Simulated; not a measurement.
Starting structure for the (110) surface of cubic ZrO2 (a high-symmetry phase, unstable at 0 K and held by its symmetry) in its 1x1 cell (cut with top plane 2 O + Zr, bottom plane 2 O + Zr), outermost plane spacing 1.81 Å in the ideal cut.

```
CELL_PARAMETERS angstrom
      3.61756     0.00000     0.00000
      0.00000     5.11601     0.00000
      0.00000     0.00000    27.00000
ATOMIC_POSITIONS crystal
  O  0.00000 0.75000 0.29902
  O  0.00000 0.25000 0.29902
  Zr 0.50000 0.50000 0.29902
  O  0.50000 0.25000 0.36602
  O  0.50000 0.75000 0.36602
  Zr 0.00000 0.00000 0.36602
  O  0.00000 0.75000 0.43301
  O  0.00000 0.25000 0.43301
  Zr 0.50000 0.50000 0.43301
  O  0.50000 0.25000 0.50000
  O  0.50000 0.75000 0.50000
  Zr 0.00000 0.00000 0.50000
  O  0.00000 0.75000 0.56699
  O  0.00000 0.25000 0.56699
  Zr 0.50000 0.50000 0.56699
  O  0.50000 0.25000 0.63398
  O  0.50000 0.75000 0.63398
  Zr 0.00000 0.00000 0.63398
  O  0.00000 0.75000 0.70098
  O  0.00000 0.25000 0.70098
  Zr 0.50000 0.50000 0.70098
```

Calculation: PBE (plane waves to 420 eV, PAW).

Slab: 21 atoms, O14Zr7, 10.9 Å thick at the start; k 7x5x1, smearing 0.025 eV, dipole-corrected; all atoms relaxed; start symmetry kept, larger cells not searched; no spin, no spin-orbit, no U.

**Question.** Which atoms move most when this structure relaxes, how far, and what energy is gained?

**Answer.** the energy falls by 1.50 eV. Moves over a fifth of the largest (Å, atoms counted from 1):

```
atom    Δx     Δy     Δz
----  ----  -----  -----
Zr3   0.00   0.00   0.23
Zr21  0.00   0.00  -0.23
Zr6   0.00   0.00  -0.21
Zr18  0.00   0.00   0.21
Zr9   0.00   0.00   0.07
Zr15  0.00   0.00  -0.07
O1    0.00  -0.05  -0.04
O2    0.00   0.05  -0.04
O19   0.00  -0.05   0.04
O20   0.00   0.05   0.04
```

Path of the relaxation:

| step | E − E_final (eV) | largest force component (eV/Å) |
|---|---|---|
| 1 | 1.497 | 4.033 |
| 2 | 0.311 | 1.386 |
| 3 | 0.092 | 0.776 |
| 4 | 0.003 | 0.127 |
| 5 | 0.000 | 0.041 |
| 6 | 0.000 | 0.067 |
| 7 | 0.000 | 0.001 |
| 8 | 0.000 | 0.001 |
